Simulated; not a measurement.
A set of related cells and their work function (top / bottom face where they differ).

Cell A: a slab of composition Zr4W40O4 built on W (bcc, Im-3m) (110), with 40 atoms on that crystal's sites, 48 atoms, rectangular cell of 6.37 × 9.01 Å (57.3 Å²), symmetry Pmm2 within 0.02 Å, 12.3 Å thick under 16 Å of vacuum, in-plane vectors held at the crystal's; planes from bottom to top: W8 × 5 | O4 | Zr4; foreign atoms: two times Zr2O2 bound through O to 2 W at 2.18 Å; spin state with PBE: run without spin, k-point mesh 6×4×1.
```xyz
48
Lattice="6.3677 0.0000 0.0000 0.0000 9.0052 0.0000 0.0000 0.0000 27.9728" Properties=species:S:1:pos:R:3 pbc="T T T"
W      0.0000     0.0000     8.0013
W      3.1838     0.0000     8.0013
W      1.5919     2.2513     7.9942
W      4.7758     2.2513     7.9942
W      0.0000     4.5026     8.0013
W      3.1838     4.5026     8.0013
W      1.5919     6.7539     7.9942
W      4.7758     6.7539     7.9942
W      0.0000     2.2513    10.1810
W      3.1838     2.2513    10.1810
W      1.5919     4.5026    10.1610
W      4.7758     4.5026    10.1610
W      0.0000     6.7539    10.1810
W      3.1838     6.7539    10.1810
W      1.5919     0.0000    10.1610
W      4.7758     0.0000    10.1610
W      0.0000     0.0000    12.4473
W      3.1838     0.0000    12.4473
W      1.5919     2.2513    12.4125
W      4.7758     2.2513    12.4125
W      0.0000     4.5026    12.4473
W      3.1838     4.5026    12.4473
W      1.5919     6.7539    12.4125
W      4.7758     6.7539    12.4125
W      0.0000     2.2513    14.7117
W      3.1838     2.2513    14.7117
W      1.5919     4.5026    14.6515
W      4.7758     4.5026    14.6515
W      0.0000     6.7539    14.7117
W      3.1838     6.7539    14.7117
W      1.5919     0.0000    14.6515
W      4.7758     0.0000    14.6515
W      0.0000     0.0000    16.9193
W      3.1838     0.0000    16.9193
W      1.5919     2.2513    16.8363
W      4.7758     2.2513    16.8363
W      0.0000     4.5026    16.9193
W      3.1838     4.5026    16.9193
W      1.5919     6.7539    16.8363
W      4.7758     6.7539    16.8363
Zr     1.5919     0.0000    20.3379
O      1.5919     0.0000    18.4065
Zr     4.7758     0.0000    20.3379
O      4.7758     0.0000    18.4065
Zr     1.5919     4.5026    20.3379
O      1.5919     4.5026    18.4065
Zr     4.7758     4.5026    20.3379
O      4.7758     4.5026    18.4065
```

Cell B: a slab of composition Zr4W40O4 built on W (bcc, Im-3m) (110), with 40 atoms on that crystal's sites, 48 atoms, rectangular cell of 6.37 × 9.01 Å (57.3 Å²), symmetry Pmm2 within 0.02 Å, 13.1 Å thick under 16 Å of vacuum, in-plane vectors held at the crystal's; planes from bottom to top: W8 × 5 | Zr4 | O4; foreign atoms: two times Zr2O2 bound through Zr to 2 W at 2.95 Å; spin state with PBE: run without spin, k-point mesh 6×4×1.
```
CELL_PARAMETERS angstrom
      6.36767     0.00000     0.00000
      0.00000     9.00525     0.00000
      0.00000     0.00000    29.23024
ATOMIC_POSITIONS crystal
  W  0.00000 0.00000 0.27581
  W  0.50000 0.00000 0.27581
  W  0.25000 0.25000 0.27596
  W  0.75000 0.25000 0.27596
  W  0.00000 0.50000 0.27581
  W  0.50000 0.50000 0.27581
  W  0.25000 0.75000 0.27596
  W  0.75000 0.75000 0.27596
  W  0.00000 0.25000 0.35013
  W  0.50000 0.25000 0.35013
  W  0.25000 0.50000 0.35027
  W  0.75000 0.50000 0.35027
  W  0.00000 0.75000 0.35013
  W  0.50000 0.75000 0.35013
  W  0.25000 0.00000 0.35027
  W  0.75000 0.00000 0.35027
  W  0.00000 0.00000 0.42726
  W  0.50000 0.00000 0.42726
  W  0.25000 0.25000 0.42759
  W  0.75000 0.25000 0.42759
  W  0.00000 0.50000 0.42726
  W  0.50000 0.50000 0.42726
  W  0.25000 0.75000 0.42759
  W  0.75000 0.75000 0.42759
  W  0.00000 0.25000 0.50432
  W  0.50000 0.25000 0.50432
  W  0.25000 0.50000 0.50423
  W  0.75000 0.50000 0.50423
  W  0.00000 0.75000 0.50432
  W  0.50000 0.75000 0.50432
  W  0.25000 0.00000 0.50423
  W  0.75000 0.00000 0.50423
  W  0.00000 0.00000 0.57998
  W  0.50000 0.00000 0.57998
  W  0.25000 0.25000 0.58101
  W  0.75000 0.25000 0.58101
  W  0.00000 0.50000 0.57998
  W  0.50000 0.50000 0.57998
  W  0.25000 0.75000 0.58101
  W  0.75000 0.75000 0.58101
  Zr 0.25000 0.00000 0.66504
  O  0.25000 0.00000 0.72464
  Zr 0.75000 0.00000 0.66504
  O  0.75000 0.00000 0.72464
  Zr 0.25000 0.50000 0.66504
  O  0.25000 0.50000 0.72464
  Zr 0.75000 0.50000 0.66504
  O  0.75000 0.50000 0.72464
```

Computed with an electronic-structure code (plane waves, PAW), its PAW set soft_1, cutoff 420 eV, 500 eV for r2SCAN. The structures are at rest with PBE, within the held lattices; other levels are single points on them. Neutral cells; Fermi-Dirac smearing of at most 0.10 eV in the solids, energies taken to zero width. The lattices are those relaxed with PBE or held as stated, so at other levels the solids can be strained, which adds to the spread. Larger cells are relaxed from a start prepared with the learned potential CHGNet, on a coarser mesh till forces fall under 0.03 eV/Å, which some starts already meet. The structures are the rest points that the relaxations reached, not proven lowest. Spin-orbit coupling is left out. The d electrons get no Hubbard U. Values are for these cell sizes. A dispersion term ran beside these levels; it doesn't touch the electrons. Vacuum level less Fermi level; the slabs are metallic.

Question: Give the work function (top / bottom face where they differ) (eV) at the level r2SCAN, cell by cell.

Answer: 
```csv
cell,r2SCAN
A,3.32 / 4.87
B,8.19 / 4.87
```

With r2SCAN the top face's value of B exceeds that of A by 4.87 eV.

Question: And at the other levels?

Answer: 
```json
[
 {"system": "A", "PBE": "3.34 / 4.80"},
 {"system": "B", "PBE": "7.93 / 4.79"}
]
```

With PBE the top face's value of B exceeds that of A by 4.59 eV.

The program is a code for electronic structure.
